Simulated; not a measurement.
A structure of O2Si (rutile start, 48-atom cell) (held in this type by symmetry, stable or not) off equilibrium:

```
CELL_PARAMETERS angstrom
      8.46000     0.00000     0.00000
      0.00000     8.46000     0.00000
      0.00000     0.00000     5.38000
ATOMIC_POSITIONS crystal
  Si 0.00000 0.00000 0.00000
  Si 0.00000 0.00000 0.50000
  Si 0.00000 0.50000 0.00000
  Si 0.00000 0.50000 0.50000
  Si 0.50000 0.00000 0.00000
  Si 0.50000 0.00000 0.50000
  Si 0.50000 0.50000 0.00000
  Si 0.50000 0.50000 0.50000
  Si 0.25000 0.25000 0.25000
  Si 0.25000 0.25000 0.75000
  Si 0.25000 0.75000 0.25000
  Si 0.25000 0.75000 0.75000
  Si 0.75000 0.25000 0.25000
  Si 0.75000 0.25000 0.75000
  Si 0.75000 0.75000 0.25000
  Si 0.75000 0.75000 0.75000
  O  0.15250 0.15250 0.00000
  O  0.15250 0.15250 0.50000
  O  0.15250 0.65250 0.00000
  O  0.15250 0.65250 0.50000
  O  0.65250 0.15250 0.00000
  O  0.65250 0.15250 0.50000
  O  0.65250 0.65250 0.00000
  O  0.65250 0.65250 0.50000
  O  0.09750 0.40250 0.25000
  O  0.09750 0.40250 0.75000
  O  0.09750 0.90250 0.25000
  O  0.09750 0.90250 0.75000
  O  0.59750 0.40250 0.25000
  O  0.59750 0.40250 0.75000
  O  0.59750 0.90250 0.25000
  O  0.59750 0.90250 0.75000
  O  0.40250 0.09750 0.25000
  O  0.40250 0.09750 0.75000
  O  0.40250 0.59750 0.25000
  O  0.40250 0.59750 0.75000
  O  0.90250 0.09750 0.25000
  O  0.90250 0.09750 0.75000
  O  0.90250 0.59750 0.25000
  O  0.90250 0.59750 0.75000
  O  0.34750 0.34750 0.00000
  O  0.34750 0.34750 0.50000
  O  0.34750 0.84750 0.00000
  O  0.34750 0.84750 0.50000
  O  0.84750 0.34750 0.00000
  O  0.84750 0.34750 0.50000
  O  0.84750 0.84750 0.00000
  O  0.84750 0.84750 0.50000
```

The numbers are results of PBE (plane waves to 420 eV, PAW), not measurements. No spin–orbit coupling. Its k-point mesh 3×3×4, Fermi–Dirac width 0.01 eV.

Problem. What forces act on the atoms (eV/Å, in the order given), and what is the pressure?

Solution. 
| atom | Fx | Fy | Fz |
|---|---|---|---|
| Si1 | 0.000 | 0.000 | 0.000 |
| Si2 | 0.000 | 0.000 | 0.000 |
| Si3 | 0.000 | 0.000 | 0.000 |
| Si4 | 0.000 | 0.000 | 0.000 |
| Si5 | 0.000 | 0.000 | 0.000 |
| Si6 | 0.000 | 0.000 | 0.000 |
| Si7 | 0.000 | 0.000 | 0.000 |
| Si8 | 0.000 | 0.000 | 0.000 |
| Si9 | 0.000 | 0.000 | 0.000 |
| Si10 | 0.000 | 0.000 | 0.000 |
| Si11 | 0.000 | 0.000 | 0.000 |
| Si12 | 0.000 | 0.000 | 0.000 |
| Si13 | 0.000 | 0.000 | 0.000 |
| Si14 | 0.000 | 0.000 | 0.000 |
| Si15 | 0.000 | 0.000 | 0.000 |
| Si16 | 0.000 | 0.000 | 0.000 |
| O17 | 0.230 | 0.230 | 0.000 |
| O18 | 0.230 | 0.230 | 0.000 |
| O19 | 0.230 | 0.230 | 0.000 |
| O20 | 0.230 | 0.230 | 0.000 |
| O21 | 0.230 | 0.230 | 0.000 |
| O22 | 0.230 | 0.230 | 0.000 |
| O23 | 0.230 | 0.230 | 0.000 |
| O24 | 0.230 | 0.230 | 0.000 |
| O25 | -0.230 | 0.230 | 0.000 |
| O26 | -0.230 | 0.230 | 0.000 |
| O27 | -0.230 | 0.230 | 0.000 |
| O28 | -0.230 | 0.230 | 0.000 |
| O29 | -0.230 | 0.230 | 0.000 |
| O30 | -0.230 | 0.230 | 0.000 |
| O31 | -0.230 | 0.230 | 0.000 |
| O32 | -0.230 | 0.230 | 0.000 |
| O33 | 0.230 | -0.230 | 0.000 |
| O34 | 0.230 | -0.230 | 0.000 |
| O35 | 0.230 | -0.230 | 0.000 |
| O36 | 0.230 | -0.230 | 0.000 |
| O37 | 0.230 | -0.230 | 0.000 |
| O38 | 0.230 | -0.230 | 0.000 |
| O39 | 0.230 | -0.230 | 0.000 |
| O40 | 0.230 | -0.230 | 0.000 |
| O41 | -0.230 | -0.230 | 0.000 |
| O42 | -0.230 | -0.230 | 0.000 |
| O43 | -0.230 | -0.230 | 0.000 |
| O44 | -0.230 | -0.230 | 0.000 |
| O45 | -0.230 | -0.230 | 0.000 |
| O46 | -0.230 | -0.230 | 0.000 |
| O47 | -0.230 | -0.230 | 0.000 |
| O48 | -0.230 | -0.230 | 0.000 |

Pressure: -0.17 GPa.
